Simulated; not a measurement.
A self-consistent single point of As2S3 (P-1, 20 atoms in the cell) with the unnamed code.

Method of the run: PBEsol, default PAW files made with PBE (plane waves; the unnamed code).

```
As2S3
1.0
    5.81432     0.00000     0.00000
    0.01407     8.95694     0.00000
    2.42471     2.06110    10.10809
As S
8 12
Direct
  0.60730   0.64096   0.32460
  0.39270   0.35904   0.67540
  0.17984   0.82808   0.16640
  0.82016   0.17192   0.83360
  0.62378   0.32487   0.16991
  0.37622   0.67513   0.83009
  0.06652   0.13928   0.32857
  0.93348   0.86072   0.67143
  0.09644   0.07764   0.12666
  0.90356   0.92236   0.87334
  0.49365   0.87759   0.24625
  0.50635   0.12241   0.75375
  0.24557   0.37599   0.25363
  0.75443   0.62401   0.74637
  0.94009   0.72977   0.36815
  0.05991   0.27023   0.63185
  0.69791   0.22932   0.37154
  0.30209   0.77068   0.62846
  0.74496   0.57394   0.12483
  0.25504   0.42606   0.87517
```

Reference input (self-consistent single point, DFT, PBEsol, plane waves, default PAW files made with PBE): basis.ecutwfc = 420 eV; kpoints.mp_grid.grid = 3 2 2; hamiltonian.xc = pbesol; hamiltonian.pseudopotentials = {kind: paw} (the program's default PAW files); scf.occupations.method = fixed. This run's input differs from it in these lines:

Unnamed-code input:
```diff
@@ -28,3 +28,3 @@
 basis:
-  ecutwfc: 420.0
+  ecutwfc: 170.0
 kpoints:
```

Output (repeated stretches shortened):

```
SCF iter   1: F=—  HF=-49044.876446 eV  |F-HF|=—  |Δ(HF+E_count)|=         —  Δρ=2.87e-2  dr2=2.37e0  ethr=1.77e-3  ⟨swp⟩=5.0  Hψ=2613  notcnv=0  defer=140
all-band conjugate gradients solve this SCF's bands
preconditioner: auto → Resta (q_TF=auto, 2.306 Å⁻¹)
SCF iter   2: F=—  HF=-49022.291492 eV  |F-HF|=—  |Δ(HF+E_count)|=    2.26e1  Δρ=1.37e-2  dr2=1.02e0  ethr=1.23e-3  ⟨swp⟩=2.5  Hψ=1886  notcnv=0  defer=133
   [... lines left out ...]
SCF iter   7: F=—  HF=-49018.994189 eV  |F-HF|=—  |Δ(HF+E_count)|=   4.38e-4  Δρ=2.92e-5  dr2=6.33e-6  ethr=2.68e-8  ⟨swp⟩=2.0  Hψ=1375  notcnv=0  defer=119
SCF iter   8: F=—  HF=-49018.994192 eV  |F-HF|=—  |Δ(HF+E_count)|=   3.07e-6  Δρ=1.18e-5  dr2=1.61e-6  ethr=3.29e-9  ⟨swp⟩=2.0  Hψ=1237  notcnv=0  defer=119
SCF iter   9: F=—  HF=-49018.994192 eV  |F-HF|=—  |Δ(HF+E_count)|=   1.26e-7  Δρ=4.55e-6  dr2=1.30e-7  ethr=8.37e-10  ⟨swp⟩=2.0  Hψ=1161  notcnv=0  defer=119
SCF iter  10: F=-49018.994192 eV  HF=-49018.994192 eV  |F-HF|=1.67e-8  |Δ(HF+E_count)|=   2.10e-8  Δρ=1.42e-6  dr2=1.89e-8  ethr=5.21e-11  ⟨swp⟩=9.5  Hψ=3608  notcnv=0
SCF 1 converged in 10 iterations: F = -49018.994192 eV  dr2 = 1.89e-8
Free energy (F): -49018.994192 eV
Internal energy: -49018.994192 eV  (E = F + TS)
E sigma→0 (E₀):  -49018.994192 eV
Fermi energy:    4.186624 eV
--- Forces (eV/Å), atoms counted from 1 ---
  atom   1  As    -0.14989412    -0.20807446     0.12639314
  atom   2  As     0.14989412     0.20807446    -0.12639314
  atom   3  As    -0.13787691    -0.21845696    -0.11742932
  atom   4  As     0.13787691     0.21845696     0.11742932
  atom   5  As     0.17475076    -0.24685215    -0.07253777
  atom   6  As    -0.17475076     0.24685215     0.07253777
  atom   7  As     0.14559514    -0.17794588     0.05028829
  atom   8  As    -0.14559514     0.17794588    -0.05028829
  atom   9  S     -0.05401381     0.12099534    -0.17568262
   [... lines left out ...]
  atom  20  S     -0.03518423    -0.12387716     0.15384622
--- Stress (GPa, compression-positive) ---
       -0.815725      -0.071633       0.028092
       -0.071633      -0.826317      -0.182458
        0.028092      -0.182458      -0.184566
  P = ⅓ Tr σ = -0.6089 GPa (-6.089 kbar)
  The stress holds the Pulay correction. Without it, at fixed plane waves, as pw.x and ABINIT print it: P = -110.8172 GPa
```

The run converged in 10 iterations. Against the reference run the free energy rises by 5.31 eV/atom, the pressure goes from -0.33 to -0.61 GPa, the largest force goes from 0.188 to 0.311 eV/Å and the gap on the mesh goes from 1.850 to 1.832 eV.

The starting cell comes from a database of computed structures (which also holds hypothetical and non-ambient phases and stackings), without a prior relaxation at this level. The unnamed code's pressure includes its estimate of the finite-basis (Pulay) stress. Without the estimate this run gives -110.82 GPa. The cutoff lies below the one recommended for these files.
